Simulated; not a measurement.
Input and output of a self-consistent single point for KAl₂ (Fd-3m, 6 atoms in the cell) (unnamed code).

Method of the run: PBE (plane waves, PAW; the unnamed code).

```xyz
6
Lattice="0.0000 4.4419 4.4419 4.4419 0.0000 4.4419 4.4419 4.4419 0.0000" Properties=species:S:1:pos:R:3 pbc="T T T"
Al     1.1105     1.1105     1.1105
Al     1.1105     3.3314     3.3314
Al     3.3314     1.1105     3.3314
Al     3.3314     3.3314     1.1105
K      6.6628     6.6628     6.6628
K      4.4419     4.4419     4.4419
```

Reference input (self-consistent single point, DFT, PBE, plane waves, default PAW files): kpoints.mp_grid.grid = 7 7 7; hamiltonian.xc = pbe; hamiltonian.pseudopotentials = {kind: paw} (the program's default PAW files); scf.occupations.method = cold; scf.occupations.width = 0.05 eV. This run's input differs from it in these lines:

Unnamed-code input:
```diff
@@ -13,3 +13,3 @@
 kpoints:
-  mp_grid: { grid: [7, 7, 7] }
+  mp_grid: { grid: [7, 7, 7], shift: [0.5, 0.5, 0.5] }
 hamiltonian:
```

Output, abridged:

```
SCF iter   1: F=—  HF=-5224.040353 eV  |F-HF|=—  |Δ(HF+E_count)|=         —  Δρ=1.30e-3  dr2=6.92e-3  ethr=1.77e-3  ⟨swp⟩=8.3  Hψ=5630  notcnv=0
all-band conjugate gradients solve this SCF's bands
preconditioner: auto → Kerker (q_TF=auto, 2.033 Å⁻¹)
SCF iter   2: F=—  HF=-5224.039470 eV  |F-HF|=—  |Δ(HF+E_count)|=   8.83e-4  S|Δr|=    0.00e0  Δρ=7.58e-4  dr2=2.38e-3  ethr=2.31e-5  ⟨swp⟩=1.9  Hψ=1528  notcnv=0
SCF iter   3: F=—  HF=-5224.039151 eV  |F-HF|=—  |Δ(HF+E_count)|=   3.19e-4  S|Δr|=    0.00e0  Δρ=1.22e-4  dr2=4.82e-5  ethr=7.93e-6  ⟨swp⟩=2.0  Hψ=1117  notcnv=0
SCF iter   4: F=—  HF=-5224.039194 eV  |F-HF|=—  |Δ(HF+E_count)|=   4.28e-5  S|Δr|=    0.00e0  Δρ=4.26e-5  dr2=1.01e-5  ethr=1.61e-7  ⟨swp⟩=2.5  Hψ=1284  notcnv=0
SCF iter   5: F=—  HF=-5224.039193 eV  |F-HF|=—  |Δ(HF+E_count)|=   9.93e-7  S|Δr|=    0.00e0  Δρ=1.36e-5  dr2=1.18e-6  ethr=3.35e-8  ⟨swp⟩=2.6  Hψ=1427  notcnv=0
SCF iter   6: F=-5224.039193 eV  HF=-5224.039193 eV  |F-HF|=7.27e-9  |Δ(HF+E_count)|=   1.33e-7  S|Δr|=    0.00e0  Δρ=3.53e-6  dr2=3.30e-8  ethr=3.33e-10  ⟨swp⟩=6.8  Hψ=4461  notcnv=0
SCF 1 converged in 6 iterations: F = -5224.039193 eV  dr2 = 3.30e-8
Stability not checked (fill_not_monotonic)
Free energy (F): -5224.039193 eV
Internal energy: -5224.038949 eV  (E = F + TS)
E sigma→0 (E₀):  -5224.039112 eV
Entropy (-TS):   -0.000244 eV (-0.041 meV/atom)
Fermi energy:    4.198481 eV
--- Forces (eV/Å), atoms counted from 1 ---
  atom   1  Al    -0.00000000     0.00000000    -0.00000000
  atom   2  Al     0.00000000     0.00000000    -0.00000000
  atom   3  Al     0.00000000     0.00000000     0.00000000
  atom   4  Al    -0.00000000    -0.00000000     0.00000000
  atom   5  K      0.00622763     0.00622763     0.00622763
  atom   6  K     -0.00622763    -0.00622763    -0.00622763
--- Stress (GPa, compression-positive) ---
       -3.733748       0.033044       0.033044
        0.033044      -3.733748       0.033044
        0.033044       0.033044      -3.733748
  P = ⅓ Tr σ = -3.7337 GPa (-37.337 kbar)
  The stress holds the Pulay correction. Without it, at fixed plane waves, as pw.x and ABINIT print it: P = -3.7505 GPa
```

The run converged in 6 iterations. Against the reference run the free energy goes down by 2.4 meV/atom, the pressure goes from -3.85 to -3.73 GPa and the largest force goes from 0.000 to 0.011 eV/Å.

The starting cell was generated: these elements placed on a structure prototype, without a prior relaxation; it need not be a known phase or ordering of this composition. The unnamed code's pressure includes its estimate of the finite-basis (Pulay) stress. The shifted mesh breaks the symmetry of the cell: forces and shears that the space group forbids come from it.

The mesh has a lower symmetry than the crystal, so small forces and shears that the space group forbids can appear.

Only the placement of the k-points differs between the two runs, so the changes in energy, pressure and forces are sampling errors of a finite mesh in a metal, not physical effects.
